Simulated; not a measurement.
System: rock-salt LaN. Method: r²SCAN+rVV10 (plane waves, PAW).

Run with plane-wave cutoff 560 eV, 12×12×12 k mesh, Fermi–Dirac smearing 0.01 eV, scalar-relativistic PAW data made under PBE.

The cell is scaled about its equilibrium volume:

| V (Å³/atom) | P (GPa) | smallest gap on the k mesh (eV) |
|---|---|---|
| 17.387 | 9.23 | 0.000 |
| 17.757 | 5.93 | 0.081 |
| 18.127 | 2.83 | 0.006 |
| 18.497 | 0.03 | 0.124 |
| 18.867 | -2.54 | 0.235 |
| 19.237 | -4.85 | 0.338 |
| 19.607 | -6.93 | 0.434 |

Spin–orbit coupling is not included; it can close the smallest gap of 0.13 eV.

The program is an electronic-structure code.
